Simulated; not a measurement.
One system, several functionals: Li (bcc), {100} plane, cut in the gap of 1.72 Å, slip along <100>

Plane waves (420 eV; r2SCAN 500 eV), PAW. Every level runs on PBE's geometry and lattice, references too; where a level's own lattice differs, its energies carry a bias. One fault in a tilted cell, atoms relaxed along the normal alone, height held. The relaxation kept the symmetry of its start, so a lower minimum of less symmetry isn't excluded. Γ-centred 12×12×3 mesh, Fermi-Dirac smearing of 0.1 eV. No spin-orbit coupling.

| level | highest fault energy of the shifts 1/6, 1/3, 1/2 and 2/3 (J/m²) | pressure of the bulk reference at PBE's lattice (GPa) | cost of a single point against PBEsol's (rough) |
|---|---|---|---|
| LDA | ? | -0.8 | 1.0 |
| PBEsol | 0.34 | ? | 1 |
| PBE | 0.34 | 0.0 | like PBEsol |
| r2SCAN | ? | 0.5 | 2 |

Fill in the missing entries.


- LDA, highest fault energy of the shifts 1/6, 1/3, 1/2 and 2/3 (J/m²): 0.32
- PBEsol, pressure of the bulk reference at PBE's lattice (GPa): 0.0
- r2SCAN, highest fault energy of the shifts 1/6, 1/3, 1/2 and 2/3 (J/m²): 0.36
